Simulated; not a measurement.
Starting structure for Sc on the 1x1 (100) surface of rock-salt TaC (cut with top plane C + Ta), one in a 2x2 cell, started at the site 'hollow C-C-Ta-Ta'.

Host crystal: rock-salt TaC, a metal or without a clear band gap (PBE).

```xyz
33
Lattice="6.3295 0.0000 0.0000 0.0000 6.3295 0.0000 0.0000 0.0000 26.0000" Properties=species:S:1:pos:R:3 pbc="T T T"
C      0.0000     0.0000     9.5911
C      0.0000     3.1647     9.5911
C      3.1647     0.0000     9.5911
C      3.1647     3.1647     9.5911
Ta     1.5824     1.5824     9.7813
Ta     1.5824     4.7471     9.7813
Ta     4.7471     1.5824     9.7813
Ta     4.7471     4.7471     9.7813
C      1.5824     1.5824    11.8334
C      1.5824     4.7471    11.8334
C      4.7471     1.5824    11.8334
C      4.7471     4.7471    11.8334
Ta     0.0000     0.0000    11.9516
Ta     0.0000     3.1647    11.9516
Ta     3.1647     0.0000    11.9516
Ta     3.1647     3.1647    11.9516
C      0.0000     0.0000    14.1666
C      0.0000     3.1647    14.1666
C      3.1647     0.0000    14.1666
C      3.1647     3.1647    14.1666
Ta     1.5824     1.5824    14.0484
Ta     1.5824     4.7471    14.0484
Ta     4.7471     1.5824    14.0484
Ta     4.7471     4.7471    14.0484
C      1.5824     1.5824    16.4089
C      1.5824     4.7471    16.4089
C      4.7471     1.5824    16.4089
C      4.7471     4.7471    16.4089
Ta     0.0000     0.0000    16.2187
Ta     0.0000     3.1647    16.2187
Ta     3.1647     0.0000    16.2187
Ta     3.1647     3.1647    16.2187
Sc     3.1647     1.5824    19.3289
```

These are PBE (plane waves to 420 eV, PAW) values and carry that method's errors.

Slab: 33 atoms, 6.8 Å thick at the start under the adsorbate (thin: gaps and levels are the slab's own); k 5x5x1, smearing 0.1 eV, dipole-corrected; 16 atoms held, the rest relaxed; start symmetry kept, larger cells not searched; no spin, no spin-orbit, no U, no dispersion correction. Held atoms (counted from 1): 1, 2, 3, 4, 5, 6, 7, 8, 9, 10, 11, 12, 13, 14, 15, 16.

Problem. Which atoms move most when this structure relaxes, how far, and what energy is gained?

Solution. the energy falls by 1.63 eV. At the end it is bonded to 2 C + 2 Ta. In PBE this state lies 0.08 eV over the lowest of the starts that converged ('bridge C-Ta (span 2.2 Å)'). Moves over a fifth of the largest (Å, atoms counted from 1):

```json
[
 {"atom": "Sc33", "Δx": "0.00", "Δy": "0.00", "Δz": "-0.96"}
]
```

Path of the relaxation:

```tsv
step	E − E_final (eV)	largest force component (eV/Å)
1	1.627	1.606
2	1.191	1.824
4	0.444	1.380
5	0.175	0.662
6	0.050	0.625
7	0.032	0.408
9	0.000	0.014
10	0.000	0.014
```
